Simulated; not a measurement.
Start from AgI in the rock salt structure (space group Fm-3m, No. 225; a = 6.031 Å; a model cell, its experimental status unchecked).

It is then changed as follows: cell and atoms relaxed at a pressure of 0.3 GPa.

Levels (PAW): PBE-D3(BJ) (420 eV, no spin-orbit coupling); HSE06 (420 eV, no spin-orbit coupling); PBE+SOC (420 eV, with spin-orbit coupling).

One geometry, relaxed with PBE-D3(BJ), under each level:

```csv
level,band gap,lowest conduction level above the VBM at special points,electron mass,hole mass
PBE-D3(BJ),0.54 eV,X 0.54 eV; Γ 1.07 eV; U 2.03 eV,"0.44 mₑ along k, 0.22 mₑ across (at X)",–
HSE06,…,…,–,–
PBE+SOC,0.29 eV,X 0.29 eV; Γ 0.83 eV; U 1.78 eV; K 1.78 eV,"0.44 mₑ along k, 0.22 mₑ across (at X)","0.95 mₑ along k, 0.26 mₑ across (at L)"
```

### Question
Give the withheld HSE06 results.

### Answer

- HSE06, band gap: 1.66 eV
- HSE06, lowest conduction level above the VBM at special points: X 1.66 eV; Γ 2.26 eV; U 3.15 eV

Single points use the geometry relaxed with PBE-D3(BJ). The hybrid gap comes from the SCF mesh plus the semilocal run's edge points and a few special points and is an upper bound. The spin-orbit shifts are approximate. Spin-orbit coupling, missing from the scalar runs, can matter with I. Load acts through the strain it causes; cell and atoms are relaxed under it. Effective masses come from finite differences of ±0.01 Å⁻¹. Along k means along the line from Γ to the band edge. Stability against distortions was not tested. The base started in Pnma and relaxed to Fm-3m at this level. This is not the structure that AgI has at room temperature and ambient pressure. A zero or small gap of AgI under pressure 0.3 GPa can be the functional's error rather than a property of the material.
